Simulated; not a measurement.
# Enthalpy of formation of AlP (model structure, NiAs type, P6₃/mmc, No. 194, 4 atoms in the cell) at several levels of theory

No measured value is used here.

```csv
level (code),value (eV/atom)
PBE,-0.384
PBEsol,-0.406
PBE-D3(BJ),-0.426
```

PBE, PBEsol, PBE-D3(BJ): static-lattice energies at 0 K against fcc Al and black P (thermochemical tables mostly take white P). Each level is taken at its own relaxed cell. The program's density-functional and Hartree–Fock values are scalar-relativistic unless marked +SOC, with PAW data made under PBE.

A model structure was made by putting elements into a prototype or built by hand; it is no filed structure, need not be a known phase, and can be a saddle point held by its symmetry.

The program is a quantum-chemistry and plane-wave code.
